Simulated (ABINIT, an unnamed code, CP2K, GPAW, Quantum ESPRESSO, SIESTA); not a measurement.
Code comparison for Ca (Fm-3m, 1 atom in the cell)

Self-consistent single point.

```
CELL_PARAMETERS angstrom
      0.00000     2.85282     2.85282
      2.85282     0.00000     2.85282
      2.85282     2.85282     0.00000
ATOMIC_POSITIONS crystal
  Ca 0.00000 0.00000 0.00000
```

All programs got the same cell, k-point mesh and kind of occupations (in the unnamed code's words: kpoints.mp_grid.grid = 10 10 10; scf.occupations.method = gaussian; scf.occupations.width = 0.272 eV); potentials, basis and cutoffs are each program's usual ones.

```json
[
 {"code": "GPAW", "model": "PBE, GPAW PAW datasets PBE (gpaw-data 1.0.1)", "pressure (GPa)": "-1.39", "k-points": "47", "cutoff": "600 eV"},
 {"code": "CP2K", "model": "PBE, GPW, DZVP-MOLOPT-SR-GTH basis, GTH-PBE potentials (GTH_POTENTIALS)", "pressure (GPa)": "-0.72", "k-points": "504", "cutoff": "grid 500 Ry"},
 {"code": "unnamed code", "model": "PBE, default PAW files", "pressure (GPa)": "-1.41", "k-points": "47", "cutoff": "420 eV"},
 {"code": "ABINIT", "model": "PBE, PAW (JTH v2.0 PBE PAW)", "pressure (GPa)": "-1.48", "k-points": "47", "cutoff": "40 Ry"},
 {"code": "Quantum ESPRESSO", "model": "PBE, GBRV 1.5 ultrasoft (PBE) pseudopotentials", "pressure (GPa)": "-1.43", "k-points": "47", "cutoff": "40 Ry"},
 {"code": "SIESTA", "model": "GGA PBE, numerical atomic orbitals TZP, PseudoDojo PBE standard norm-conserving potentials (rewritten from UPF to PSML)", "pressure (GPa)": "1.75", "k-points": "560", "cutoff": "grid 400 Ry"}
]
```

The spread over the programs that give each value: pressure within 3.23 GPa.

The starting cell comes from a database of computed structures (which also holds hypothetical and non-ambient phases and stackings), without a prior relaxation at this level. Its lattice was rescaled by a random factor within 2.5 % of one.

Why do the programs differ, and what cannot be compared?

Differences of this kind can come from the potentials, where these differ, and from what each basis and cutoff leave unconverged. The zero of total energies and Fermi levels follows the potentials and each program's conventions, so they are not compared here. CP2K and SIESTA use small atom-centred bases, whose incompleteness enters pressures, forces and empty levels differently from a plane-wave cutoff. The unnamed code's pressure is given at a fixed set of plane waves, as the other plane-wave codes print theirs. The programs reduce the same mesh by symmetry to different extents, which changes the work and not the result. In the pressure, SIESTA (by 3.17) lies more than 1 GPa from the median of the plane-wave programs.

Left out of this page: Elk and FLEUR (not drawn, or without a comparable value).

The unnamed code is an electronic-structure program.

Keys are those of the unnamed code.
